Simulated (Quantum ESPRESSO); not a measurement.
**Quantum ESPRESSO run on Ba2Bi3 (Immm, 5 atoms in the cell): self-consistent single point**

Method: PBEsol, PseudoDojo standard norm-conserving (PBESOL) pseudopotentials (plane waves; Quantum ESPRESSO).

The input file:

```fortran
&control
  calculation = 'scf'
  prefix = 'pwscf'
  outdir = './out'
  pseudo_dir = './'
  tprnfor = .true.
  tstress = .true.
/
&system
  ibrav = 0
  nat = 5
  ntyp = 2
  ecutwfc = 70
  occupations = 'smearing'
  smearing = 'fermi-dirac'
  degauss = 0.0073499
/
&electrons
  conv_thr = 1e-10
  mixing_beta = 0.7
/
ATOMIC_SPECIES
Bi   208.9804  Bi.upf
Ba   137.3270  Ba.upf
ATOMIC_POSITIONS angstrom
Bi    0.00000000    0.00000000    0.00000000
Bi    0.00000000    1.62336480    4.99100000
Bi    2.40930000    2.37113520    0.00000000
Ba    0.00000000    3.99450000    2.24095900
Ba    2.40930000    0.00000000    2.75004100
K_POINTS automatic
5 5 5  0 0 0
CELL_PARAMETERS bohr
  -4.55291715     7.54851100     9.43162309
   4.55291715    -7.54851100     9.43162309
   4.55291715     7.54851100    -9.43162309
```

The program printed (abridged):

```
     Message from routine setup:
     using ibrav=0 with symmetry is DISCOURAGED, use correct ibrav instead
     G-vector sticks info
     --------------------
     sticks:   dense  smooth     PW     G-vecs:    dense   smooth      PW
     Sum        3705    3705   1059               102631   102631   15695

     bravais-lattice index     =            0
     lattice parameter (alat)  =      12.9099  a.u.
     unit-cell volume          =    1296.5745 (a.u.)^3
     number of atoms/cell      =            5
     number of atomic types    =            2
     number of electrons       =        65.00
     number of Kohn-Sham states=           40
     kinetic-energy cutoff     =      70.0000  Ry
     charge density cutoff     =     280.0000  Ry
     scf convergence threshold =      1.0E-10
     mixing beta               =       0.7000
     number of iterations used =            8  plain     mixing
     Exchange-correlation= PBESOL
                           (   1   4  10   8   0   0   0)

     crystal axes: (cart. coord. in units of alat)
               a(1) = (  -0.352670   0.584709   0.730575 )
               a(2) = (   0.352670  -0.584709   0.730575 )
               a(3) = (   0.352670   0.584709  -0.730575 )

     reciprocal axes: (cart. coord. in units 2 pi/alat)
               b(1) = (  0.000000  0.855127  0.684392 )
               b(2) = (  1.417757  0.000000  0.684392 )
               b(3) = (  1.417757  0.855127  0.000000 )

     ./Bi.upf
     Pseudo is Norm-conserving + core correction, Zval = 15.0
     Using radial grid of 1474 points,  8 beta functions with:

     ./Ba.upf
     Pseudo is Norm-conserving + core correction, Zval = 10.0
     Using radial grid of 1938 points,  8 beta functions with:

     atomic species   valence    mass     pseudopotential
     Bi               15.00   208.98040     Bi( 1.00)
     Ba               10.00   137.32700     Ba( 1.00)

      8 Sym. Ops., with inversion, found

   Cartesian axes

     site n.     atom                  positions (alat units)
         1        Bi     tau(   1) = (   0.0000000   0.0000000   0.0000000  )
         2        Bi     tau(   2) = (   0.0000000   0.2376257   0.7305749  )
         3        Bi     tau(   3) = (   0.3526696   0.3470831   0.0000000  )
         4        Ba     tau(   4) = (   0.0000000   0.5847088   0.3280281  )
         5        Ba     tau(   5) = (   0.3526696   0.0000000   0.4025468  )

     number of k points=    27  Fermi-Dirac smearing, width (Ry)=  0.0073
                       cart. coord. in units 2pi/alat
        k(    1) = (   0.0000000   0.0000000   0.0000000), wk =   0.0160000
        k(    2) = (   0.2835515   0.1710253   0.0000000), wk =   0.0640000
        k(    3) = (   0.5671030   0.3420506   0.0000000), wk =   0.0640000
   [... 24 lines left out ...]

     Dense  grid:   102631 G-vectors     FFT dimensions: (  72,  72,  72)

     Initial potential from superposition of free atoms

     starting charge      64.9672, renormalised to      65.0000

     Self-consistent Calculation

     iteration #  1     ecut=    70.00 Ry     beta= 0.70
     Davidson diagonalization with overlap
     ethr =  1.00E-02,  avg # of iterations =  6.0

     Threshold (ethr) on eigenvalues was too large:
     Diagonalizing with lowered threshold

     Davidson diagonalization with overlap
     ethr =  6.09E-05,  avg # of iterations = 11.2

     total energy              =    -602.38421429 Ry
     estimated scf accuracy    <       0.03964618 Ry

     iteration #  2     ecut=    70.00 Ry     beta= 0.70
     Davidson diagonalization with overlap
     ethr =  6.10E-05,  avg # of iterations =  3.2

     total energy              =    -602.38538799 Ry
     estimated scf accuracy    <       0.03311578 Ry

     iteration #  3     ecut=    70.00 Ry     beta= 0.70
     Davidson diagonalization with overlap
     ethr =  5.09E-05,  avg # of iterations =  2.8

     total energy              =    -602.39399102 Ry
     estimated scf accuracy    <       0.00720230 Ry

   [... 4 blocks of this kind left out ...]

     iteration #  8     ecut=    70.00 Ry     beta= 0.70
     Davidson diagonalization with overlap
     ethr =  5.58E-11,  avg # of iterations =  5.2

     total energy              =    -602.39565026 Ry
     estimated scf accuracy    <          2.4E-09 Ry

     iteration #  9     ecut=    70.00 Ry     beta= 0.70
     Davidson diagonalization with overlap
     ethr =  3.63E-12,  avg # of iterations =  6.6

     End of self-consistent calculation

          k = 0.0000 0.0000 0.0000 ( 12841 PWs)   bands (ev):

   -18.7324 -18.7085 -13.2836 -13.2589 -13.1509 -13.1374 -13.1129 -13.0458
   -13.0094 -12.9463 -12.9244 -12.9181 -12.8955 -12.8816 -12.8762 -12.8628
   -12.8417  -4.1437  -4.0675  -3.9584  -3.8700  -3.8388  -3.8334  -2.3893
    -0.7165  -0.2059   6.7520   7.3186   7.5609   7.8676   8.2144   8.4694
     8.6834   9.5496  10.5255  11.4784  11.8061  12.2801  12.6255  13.2967

          k = 0.2836 0.1710 0.0000 ( 12805 PWs)   bands (ev):

   -18.7275 -18.7093 -13.2774 -13.2533 -13.1512 -13.1377 -13.1184 -13.0516
   -12.9934 -12.9462 -12.9369 -12.9219 -12.8966 -12.8819 -12.8759 -12.8638
   -12.8380  -4.1441  -4.0268  -4.0091  -3.9385  -3.9037  -3.8552  -2.0072
    -0.9610  -0.1586   6.2921   6.8192   7.5775   7.8075   8.0190   8.4553
     8.8454  10.1198  10.6393  11.7500  11.9446  12.3725  12.7642  12.8183

   [... 25 blocks of this kind left out ...]

     the Fermi energy is     9.1345 ev

!    total energy              =    -602.39565026 Ry
     estimated scf accuracy    <          9.9E-11 Ry
     smearing contrib. (-TS)   =      -0.00554537 Ry
     internal energy E=F+TS    =    -602.39010489 Ry

     The total energy is F=E-TS. E is the sum of the following terms:
     one-electron contribution =    -200.05657087 Ry
     hartree contribution      =     132.42454287 Ry
     xc contribution           =    -153.58640821 Ry
     ewald contribution        =    -381.17166867 Ry

     convergence has been achieved in   9 iterations

     Forces acting on atoms (cartesian axes, Ry/au):

     atom    1 type  1   force =     0.00000000    0.00000000    0.00000000
     atom    2 type  1   force =     0.00000000    0.00301268    0.00000000
     atom    3 type  1   force =    -0.00000000   -0.00301268    0.00000000
     atom    4 type  2   force =     0.00000000    0.00000000   -0.00113538
     atom    5 type  2   force =     0.00000000    0.00000000    0.00113538

     Total force =     0.004553     Total SCF correction =     0.000036

          total   stress  (Ry/bohr**3)                   (kbar)     P=       -8.56
  -0.00007672   0.00000000  -0.00000000          -11.29        0.00       -0.00
  -0.00000000  -0.00010285  -0.00000000           -0.00      -15.13       -0.00
   0.00000000   0.00000000   0.00000497            0.00        0.00        0.73

   JOB DONE.
```

The run converged in 9 iterations.

The starting cell comes from a database of published, mostly measured structures (it also holds non-ambient and calculated ones), without a prior relaxation at this level.

Cost on one core of a shared machine: roughly 7 min.
